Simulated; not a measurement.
Take KBr in the rock salt structure (space group Fm-3m, No. 225; a = 6.705 Å) as the base. Axes: x, y, z lie along the cube axes.

Method: PBE/PAW, no SOC.

The change: the cell is compressed by 2.50 % along z with no lateral relaxation; the atoms relax in the strained cell.

**Question.** Predict the stress tensor and what it implies for the stiffness.

**Answer.** Stress of the strained cell less that of the base (GPa, compression positive):
```
   0.13    0.00    0.00
   0.00    0.13    0.00
   0.00    0.00    0.91
```

Then −Δσ_ii/ε with ε = -0.0250 gives secant stiffness values (nonlinear terms included at this strain): C33 ≈ 36 GPa.

No phonon test of stability was made.
